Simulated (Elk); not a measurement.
**Elk run on ZrS₂ (P-3m1, 3 atoms in the cell): self-consistent single point**

Method of the run: PBE, all-electron FP-LAPW, Elk's shipped species files, APW+lo basis with extra local orbitals (Elk 10.2.4).

This input was run:

```
tasks
  0

xctype
  20

tforce
  .true.

rgkmax
  8.0

gmaxvr
  18.0

lmaxapw
  10

lmaxo
  8

nxlo
  2

lorbcnd
  .true.

lradstp
  2

nrmtscf
  2.0

rmtscf
  0.97

lmaxi
  4

stype
  0

swidth
  0.0001

avec
    7.1145134337   -0.0000001648    0.0000000000
   -3.5572565741    6.1613494515    0.0000000000
    0.0000000000    0.0000000000   11.6431639025

sppath
  './'

atoms
  2   : nspecies
  'Zr.in'   : spfname
  1   : natoms; atposl, bfcmt below
  0.0000000000  0.0000000000  0.0000000000    0.0 0.0 0.0
  'S.in'   : spfname
  2   : natoms; atposl, bfcmt below
  0.6666666667  0.3333333333  0.7620900000    0.0 0.0 0.0
  0.3333333333  0.6666666667  0.2379100000    0.0 0.0 0.0

ngridk
  8 8 5
```

Output (repeated stretches shortened):

```
│ Elk code version 10.2.4 │

All units are atomic (Hartree, Bohr, etc.)

│ Ground-state run starting from atomic densities │

Lattice vectors :
   7.114513434     -0.1648000000E-06   0.000000000
  -3.557256574       6.161349451       0.000000000
   0.000000000       0.000000000       11.64316390

Unit cell volume      :    510.3781229
Brillouin zone volume :   0.4860126293

Muffin-tin inner radius fraction :   0.1000000000E-01

Nuclei treated as point charges

Species :    1 (Zr)
 parameters loaded from : Zr.in
 name : zirconium
 nuclear charge    :   -40.00000000
 electronic charge :    40.00000000
 atomic mass :    166291.1791
 muffin-tin radius :    2.522000000
 number of radial points in muffin-tin :   1199
 atomic positions (lattice), magnetic fields (Cartesian) :
   1 :   0.00000000  0.00000000  0.00000000    0.00000000  0.00000000  0.00000000

Species :    2 (S)
 parameters loaded from : S.in
 name : sulphur
 nuclear charge    :   -16.00000000
 electronic charge :    16.00000000
 atomic mass :    58450.91926
 muffin-tin radius :    2.134000000
 number of radial points in muffin-tin :    799
 atomic positions (lattice), magnetic fields (Cartesian) :
   1 :  -0.33333333  0.33333333 -0.23791000    0.00000000  0.00000000  0.00000000
   2 :   0.33333333 -0.33333333  0.23791000    0.00000000  0.00000000  0.00000000

Total number of atoms per unit cell :    3

Spin treatment :
 spin-unpolarised

Number of Bravais lattice symmetries :   24
Number of crystal symmetries         :   12
Crystal has inversion symmetry
Real symmetric eigensolver will be used

k-point grid :      8     8     5
k-point offset :    0.000000000       0.000000000       0.000000000
k-point set is reduced with full crystal symmetry group
Total number of k-points :       40

Muffin-tin radius times maximum |G+k| :    8.000000000
 using average radius
Maximum |G+k| for APW functions       :    3.534609720
   [... lines left out ...]
 potential will be trimmed for |G| > 2 gkmax
Constant for pseudocharge density :   11
Radial integration step length :    2

G-vector grid sizes :     42    42    70
Number of G-vectors :    50365

Maximum angular momentum used for
 APW functions                      :   10
 outer part of muffin-tin           :    8
 inner part of muffin-tin           :    4

Total nuclear charge    :   -72.00000000
Total core charge       :    48.00000000
Total valence charge    :    24.00000000
Total excess charge     :    0.000000000
Total electronic charge :    72.00000000

Effective Wigner radius, rₛ :    1.191672676

Number of empty states         :   12
Total number of valence states :   24
Total number of core states    :   48

Conduction state local-orbitals added automatically
Total number of local-orbitals :  306

Exchange-correlation functional :     20     0     0
 Perdew-Burke-Ernzerhof, Phys. Rev. Lett. 77, 3865 (1996)
 gradient requirement :    1
 generalised gradient approximation (GGA)

Smearing type :    0
 Gaussian
Smearing width :   0.1000000000E-03
Effective electronic temperature (K) :    31.57750248

Mixing type :    3
 Broyden mixing, J. Phys. A: Math. Gen. 17, L317 (1984)

Kohn-Sham potential initialised from atomic data
│ Self-consistent loop started │
│ Loop number : 1 │
 total energy                :     -4401.34467097
│ Loop number : 2 │
 total energy                :     -4401.41592514
RMS change in Kohn-Sham potential (target) :   0.2851153706     (  0.1000000000E-05)
Absolute change in total energy (target)   :   0.7125416952E-01 (  0.1000000000E-03)
│ Loop number : 3 │
 total energy                :     -4401.09717618
RMS change in Kohn-Sham potential (target) :   0.2736474170     (  0.1000000000E-05)
Absolute change in total energy (target)   :   0.3009354166     (  0.1000000000E-03)
│ Loop number : 4 │
 total energy                :     -4400.48039619
RMS change in Kohn-Sham potential (target) :   0.1162045873     (  0.1000000000E-05)
Absolute change in total energy (target)   :   0.6920138483     (  0.1000000000E-03)
│ Loop number : 5 │
 total energy                :     -4398.57742721
RMS change in Kohn-Sham potential (target) :   0.4024003179E-01 (  0.1000000000E-05)
Absolute change in total energy (target)   :    2.075972442     (  0.1000000000E-03)
   [... lines left out ...]
Absolute change in total energy (target)   :   0.2412510632E-02 (  0.1000000000E-03)
│ Loop number : 12 │
 total energy                :     -4397.82441733
RMS change in Kohn-Sham potential (target) :   0.1499363325E-05 (  0.1000000000E-05)
Absolute change in total energy (target)   :   0.2364772047E-02 (  0.1000000000E-03)
│ Loop number : 13 │
 total energy                :     -4397.82449284
RMS change in Kohn-Sham potential (target) :   0.2091846471E-05 (  0.1000000000E-05)
Absolute change in total energy (target)   :   0.5156850921E-03 (  0.1000000000E-03)
│ Loop number : 14 │
 total energy                :     -4397.82432467
RMS change in Kohn-Sham potential (target) :   0.7378308103E-06 (  0.1000000000E-05)
Absolute change in total energy (target)   :   0.2970855539E-03 (  0.1000000000E-03)
│ Loop number : 15 │
 total energy                :     -4397.82433198
RMS change in Kohn-Sham potential (target) :   0.2292017027E-06 (  0.1000000000E-05)
Absolute change in total energy (target)   :   0.6696929995E-04 (  0.1000000000E-03)
Convergence targets achieved

│ Loop number : 16 │

Energies :
 Fermi                       :     0.150956931233
 sum of eigenvalues          :     -2584.96280639
 electron kinetic            :      4520.69522730
 core electron kinetic       :      4425.60998982
 Coulomb                     :     -8752.89851322
 Coulomb potential           :     -6890.43321656
 nuclear-nuclear             :     -364.142643839
 electron-nuclear            :     -9887.07852220
 Hartree                     :      1498.32265282
 Madelung                    :     -5307.68190494
 xc potential                :     -215.224817123
 exchange                    :     -162.339652251
 correlation                 :     -3.28140209882
 total energy                :     -4397.82434027

Density of states at Fermi energy :   0.8475076263E-05
 (states/Hartree/unit cell)

Estimated indirect band gap :   0.3949814416E-01
 from k-point      2 to k-point     30
Estimated direct band gap   :   0.5856934278E-01
 at k-point      1

Charges :
 core                        :    48.00000000
 valence                     :    24.00000000
 interstitial                :    5.757444782
 muffin-tins (core leakage)
  species :    1 (Zr)
   atom    1                 :    37.56955581     (  0.4864268565E-05)
  species :    2 (S)
   atom    1                 :    14.33649970     (  0.1094049698E-03)
   atom    2                 :    14.33649970     (  0.1094049698E-03)
 total in muffin-tins        :    66.24255522
 total calculated charge     :    71.99965530
 total charge                :    72.00000000
 error                       :   0.3446973561E-03

│ Self-consistent loop stopped │

Forces :
 species :    1 (Zr)
  atom :    1
   Hellmann-Feynman          :    -0.00000000    0.00000000    0.00000000
   IBS                       :     0.00000000    0.00000000   -0.00000000
   total force               :    -0.00000000    0.00000000    0.00000000
   total magnitude           :     0.00000000
 species :    2 (S)
  atom :    1
   Hellmann-Feynman          :     0.00000000   -0.00000000   -0.29639776
   IBS                       :    -0.00000000    0.00000000    0.30893399
   total force               :     0.00000000    0.00000000    0.01253623
   total magnitude           :     0.01253623
  atom :    2
   Hellmann-Feynman          :    -0.00000000    0.00000000    0.29639776
   IBS                       :     0.00000000   -0.00000000   -0.30893399
   total force               :    -0.00000000   -0.00000000   -0.01253623
   total magnitude           :     0.01253623
```

The run converged in 16 iterations. The count includes the last loop, which Elk runs after its targets are met.

The starting cell comes from a database of computed structures (which also holds hypothetical and non-ambient phases and stackings), without a prior relaxation at this level. Its lattice was rescaled by a random factor within 2.5 % of one. Values depend on the basis (sphere radii, cutoffs, local orbitals), which need not be converged.
